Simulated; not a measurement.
Au: strain along the normal

Au (fcc, Fm-3m, 17.541 Å³/atom and stress up to 0.01 GPa in the relaxed cell) under an equal strain ε in the (001) plane with the normal axis free, as in a coherent film. r2SCAN in a plane-wave DFT program (PAW, default set), 500 eV, 27×27×27 Γ-centred mesh, Fermi-Dirac smearing 0.10 eV.

Here s stands for strain and y for normal strain.

```csv
strain (%),normal strain (%)
-1.50,2.69
-1.00,1.81
-0.50,0.91
0.00,0.00
0.50,-0.90
1.00,-1.79
1.50,-2.67
3.00,?
```

Taking a straight line for y over the 7 complete rows: Means: s 0, y 0.007. About the means, the sum of products is -12.545 and the sum of squares of s is 7.0000; the slope is their ratio. Least squares gives y = 0.007 - 1.7921·s. Residuals (row less fit): -0.005, 0.011, 0.007, -0.007, -0.011, -0.005, 0.011; standard error 0.010 (degrees of freedom: 5). The slope, about -1.8, is the elastic response of the normal axis, −2C12/C11 for this plane.

Predict the withheld y at s = 3.00 from the fit, and compare with the calculation.

y = 0.007 - 1.7921 × 3.0 = -5.369%. The calculation gives -5.25%, 0.119% above the prediction (1.5 % of the range of y in the table). The row lies outside the fitted rows, so this is an extrapolation. From the scatter of the fitted rows alone, a prediction at this place has a standard error of 0.016%, so the miss is 7.4 times that.

A polynomial of degree 2 through the 12 other runs of the series gives -5.32 there, so a quadratic term doesn't account for the miss. The normal strain per unit of in-plane strain shrinks smoothly towards large strains of either sign, which takes a cubic term. In a metal these values are sensitive to mesh and smearing; energies are taken to zero smearing, stresses follow the free energy. Spin-orbit coupling is left out, which can shift these values for the heavy elements here. Rows are the converged runs of the series near zero and its far end; series whose fitted rows scatter by over a few per cent of the range, as at a crossing or softening among them, aren't shown in this form, nor equations of state whose B0' disagrees with the runs' pressures. Most that stay on the fit to the last digits aren't either.
